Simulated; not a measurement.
ZnSe (P4/nmm): band-edge transport data

```yaml
crystal:
  lattice:
    - [4.00842, 0.00000, 0.00000]
    - [0.00000, 4.00842, 0.00000]
    - [0.00000, 0.00000, 4.97236]
  atoms:
    - { symbol: Zn, position: [0.00000, 0.00000, 0.00000] }
    - { symbol: Zn, position: [0.50000, 0.50000, 0.00000] }
    - { symbol: Se, position: [0.00000, 0.50000, 0.29525] }
    - { symbol: Se, position: [0.50000, 0.00000, 0.70475] }
```

These are r2SCAN, rigid bands (plane waves, PAW, scalar-relativistic) values and carry that method's errors. Condition of this run: functional r2SCAN on the same cell. How the cell was made: cell and atoms relaxed with PBEsol+d3bj.

```json
{
  "band_gap": "1.86 eV",
  "electron conductivity mass (300 K, dilute)": "0.25 (x), 0.25 (y), 1.54 (z) mₑ",
  "effective density of states N_c (300 K)": "7.5e18 cm⁻³",
  "density_of_states_mass_electrons": "0.45 mₑ",
  "Seebeck coefficient, n-type 1e19 cm⁻³, 300 K": "-200 μV/K",
  "best n-type power factor at 300 K for τ = 10 fs (best axis; densities from 1e16 to 1e21 cm⁻³ tried, whether or not they can be reached)": "4.9 μW/(cm·K²) at 3e19 cm⁻³"
}
```

Rigid bands; masses and Seebeck coefficients take one relaxation time τ for all states and one kind of carrier; polarons and phonon drag are left out. Spin-orbit coupling is left out. Geometry: cell and atoms relaxed with PBEsol+D3(BJ).

ZnSe (P4/nmm) is not the form stable at room temperature and pressure; it is a metastable, high-pressure, high- or low-temperature or hypothetical form. PBEsol with a dispersion correction tends to overbind, so the cell may be too small, which shifts the gap and the masses.
